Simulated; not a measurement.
Results of PBE (PAW) for NiAs-type NiSb.

Numerical settings: plane-wave cutoff 520 eV, 18×18×12 k mesh (along the axes of the cell as run), Fermi–Dirac smearing of width 0.067 eV, no spin polarisation, scalar-relativistic PAW data made under PBE.

Computed at the level's own relaxed cell.

Hill averages of the elastic tensor: K = 111.7 GPa, G = 49.8 GPa. Volume 17.647 Å³/atom, mean atomic mass 90.227 u.

### Question
Work out the density, the sound velocities of a polycrystal and the elastic Debye temperature, and Pugh's ratio at this level.

### Answer
ρ = 1.66054 × 90.227/17.647 = 8.490 g/cm³. v_l = √[(K + 4G/3)/ρ] = 4.580 km/s and v_t = √(G/ρ) = 2.422 km/s. The mean follows from 3/v_m³ = 1/v_l³ + 2/v_t³: v_m = 2.707 km/s. Θ_D = (ħ/k_B) v_m (6π²/V)^(1/3) = 76.38 K Å s/km × 2.707 × 1.4971 Å⁻¹ = 310 K, counting all atoms of the cell. K/G = 2.24, to be set beside Pugh's rough bound of 1.75 between brittle and ductile metals.
